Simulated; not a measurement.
Start from AgBr in the rock salt structure (space group Fm-3m, No. 225; a = 5.8409 Å). Axes: x, y, z lie along the cube axes.

The values are results of Kohn–Sham DFT with the PBE functional, run with PAW and 420 eV plane waves, no spin-orbit coupling, not measurements.

Base values:

| Quantity | Value |
|---|---|
| Volume per atom | 24.91 Å³ |
| Pressure | 0.00 GPa |
| Band gap | 0.69 eV |

One thing is altered: biaxial strain −1.88 %, plane normal [110], relaxed out of plane (Cartesian); in-plane vectors clamped, the third vector and the atoms free.

Q: What does the calculation give for the volume per atom, pressure and band gap after the change?

A: The volume per atom shrinks by 0.29 Å³ (24.91 Å³ → 24.62 Å³); the pressure (mean of the normal stresses, compression positive) goes from zero to 0.49 GPa; the band gap shrinks by 0.084 eV (0.69 eV → 0.60 eV).

No phonon test of stability was made.
